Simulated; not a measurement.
YSb (Fm-3m), PBEsol, DFPT electron-phonon coupling, linearised Boltzmann equation: phonon-limited resistivity 18.4 μΩ·cm at 300 K, 25.0 μΩ·cm at 400 K, current-weighted mean free path 29 nm.

### Question
What temperature coefficient of resistance follows, and how does it compare with 1/T?

### Answer
(ρ₄₀₀ − ρ₃₀₀)/(100 K × ρ₃₀₀) = 3.59×10⁻³ K⁻¹, against 1/T = 3.33×10⁻³ K⁻¹ for a resistivity proportional to T. It lies higher because phonons are still being populated at 300 K; impurities would add a constant and lower it.

### Question
Estimate the electronic thermal conductivity at 300 K by the Wiedemann-Franz law (L₀ = 2.44×10⁻⁸ W·Ω/K²).

### Answer
L₀T/ρ = 2.44×10⁻⁸ × 300/(18.4×10⁻⁸) = 39.8 W/(m·K). Inelastic scattering puts the true Lorenz number somewhat under L₀ near and below the Debye temperature.

### Question
What is the classical skin depth at 10 GHz (nonmagnetic, μ₀ = 1.257×10⁻⁶ H/m)?

### Answer
δ = √(ρ/(π f μ₀)) = 2160 nm.

A metal at this level (no band gap). Only scattering by harmonic phonons is included (no impurities, grain boundaries, electron-electron scattering or thermal expansion). Spin-orbit coupling is left out. Halving the electron mesh (24x24x24) moves the resistivity by up to 9 % at 300 K, the mean free path by up to 9 %. Smearing 0.20 eV; phonons on a 4x4x4 q mesh, which this run doesn't test.

Formula and space group known from diffraction (Crystallography Open Database), not checked to be the room-temperature form: YSb (Fm-3m).
